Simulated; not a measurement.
**ZrS2 under a change: uniaxial strain ε_xx = −1.00 %**

The reference is ZrS$_{2}$ in the CdI2 type structure (space group P-3m1, No. 164; a = 3.578 Å, c = 5.540 Å; layered, stacked along the Cartesian z axis). Axes: x lies along a and z along c of the hexagonal cell.

Modification: the cell is compressed by 1.00 % along x with no lateral relaxation; the atoms relax in the strained cell.

Level of theory: PBEsol-D3(BJ) (PAW, no spin-orbit coupling). Settings: 11×11×6 k-points, 0.05 eV Fermi–Dirac smearing.

```json
[
 {"quantity": "volume per atom", "base": "20.48 Å³", "changed": "20.27 Å³", "shift": "-0.205 Å³"},
 {"quantity": "shortest interatomic distance", "base": "2.534 Å", "changed": "2.528 Å", "shift": "-0.006 Å"},
 {"quantity": "energy relative to the base (free energy F)", "base": "0 meV/atom", "changed": "+0.9 meV/atom", "shift": "+0.9 meV/atom"},
 {"quantity": "pressure (mean of the normal stresses, compression positive)", "base": "0.00 GPa", "changed": "0.63 GPa", "shift": "+0.63 GPa"},
 {"quantity": "band gap", "base": "0.29 eV", "changed": "0.22 eV", "shift": "-0.078 eV"},
 {"quantity": "gap character", "base": "–", "changed": "indirect, Γ → M₂", "shift": "–"},
 {"quantity": "smallest direct gap", "base": "1.22 eV", "changed": "1.16 eV", "shift": "-0.06 eV"},
 {"quantity": "hole mass", "base": "0.17 mₑ along c, 2.1 mₑ across (at Γ)", "changed": "2.2 mₑ along x, 2.1 mₑ along y, 0.17 mₑ along z (at Γ)", "shift": "–"},
 {"quantity": "valence-band top at Γ (three highest levels, from the VBM)", "base": "0.00, -0.35, -0.35 eV", "changed": "0.00, -0.30, -0.36 eV", "shift": "–"},
 {"quantity": "stress (xx, yy, zz, yz, xz, xy; compression positive)", "base": "–", "changed": "(1.49, 0.28, 0.13, -0.04, 0.00, 0.00) GPa", "shift": "–"}
]
```

Effective masses come from finite differences of ±0.01 Å⁻¹. No phonon test of stability was made. The zero or small gap of ZrS2 can change with the level of theory. k-point labels follow each cell's own Brillouin zone.
